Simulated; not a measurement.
CrPdO₂ (R-3m, No. 166, 4 atoms in the cell; start mp-1063607) was calculated with PBEsol (plane waves, PAW).

Settings: plane-wave cutoff 520 eV, 22×22×22 k mesh, Fermi–Dirac smearing 0.05 eV, spin-polarised start, scalar-relativistic PAW data made under PBE.

Cell (relaxed at this level):

Space group R-3m, hexagonal axes (No. 166); a = b = 2.9191 Å, c = 17.9227 Å, α = β = 90.00°, γ = 120.00°

| atom | site | symmetry | x | y | z |
|---|---|---|---|---|---|
| Cr | 3b | -3m | 0.0000 | 0.0000 | 0.5000 |
| Pd | 3a | -3m | 0.0000 | 0.0000 | 0.0000 |
| O | 6c | 3m | 0.0000 | 0.0000 | 0.1115 |
(The calculation used a cell of 4 atoms; values per cell refer to that cell.)

What does this level give for the bulk modulus B0?


* **bulk modulus B0**: 188 GPa

Note: the run is ferromagnetic (2.84 μB per cell), an order that was assumed, not searched for or taken from measurement; the bulk modulus is −V dP/dV from two relaxed cells at ±2 % in volume; the relaxation could not lower the start's symmetry, so the cell can be a saddle point above a distorted one.

A start named mp-… is a Materials Project structure, which need not be a measured phase.

The program is an electronic-structure code.
